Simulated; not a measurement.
The parent structure is Nb₂O₅ (space group C2/m, No. 12; a cell from a computed database, its experimental status unchecked).

```
CELL_PARAMETERS angstrom
      6.43355    -1.91016     0.00000
      6.43355     1.91016     0.00000
     -0.04603     0.00000     3.95977
ATOMIC_POSITIONS crystal
  Nb 0.85338 0.85338 0.93715
  Nb 0.14662 0.14662 0.06285
  O  0.85112 0.85112 0.48679
  O  0.14888 0.14888 0.51321
  O  0.00000 0.00000 0.00000
  O  0.68484 0.68484 0.00380
  O  0.31516 0.31516 0.99620
```

Cartesian axes are those of the cell as printed.

Computed with PBEsol, PAW, 420 eV (spin-orbit coupling left out), earlier PAW set.

Base values:

| Property | Result |
|---|---|
| Band gap | 2.19 eV |

Modification: uniaxial strain ε_zz = −1.79 %, all other strain components held at zero; the atoms relax in the strained cell.

### Question
How does this affect the band gap?

### Answer
The band gap falls by 0.163 eV to 2.02 eV.

### Question
How does this affect the stress?

### Answer
The stress (xx, yy, zz, yz, xz, xy; compression positive) amounts to (1.78, 1.32, 5.34, 0.00, 0.07, 0.00) GPa.

Whether these cells are dynamically stable was not tested.
